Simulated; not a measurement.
The parent structure is SrO in the rock salt structure (space group Fm-3m, No. 225).

```xyz
2
Lattice="0.0000 2.5976 2.5976 2.5976 0.0000 2.5976 2.5976 2.5976 0.0000" Properties=species:S:1:pos:R:3 pbc="T T T"
O      0.0000     0.0000     0.0000
Sr     2.5976     2.5976     2.5976
```

Cartesian axes are those of the cell as printed.

Method: DFT with PBE, PAW potentials and a 420 eV plane-wave cutoff, no spin-orbit coupling, earlier PAW set.

Before the change:

```
Item       Result
--------  -------
Band gap  3.33 eV
```

Modification: a free-standing slab of 2 layers (4 atoms, 2 a layer) is cut normal to the z axis, with 15 Å of vacuum and the in-plane cell held at bulk.

### Question
What does the calculation give for the band gap and gap character after the change?

### Answer
The band gap shrinks by 1.19 eV (3.33 eV → 2.14 eV); the gap character is direct at Γ.

No phonon test of stability was made. k-point labels follow each cell's own Brillouin zone.
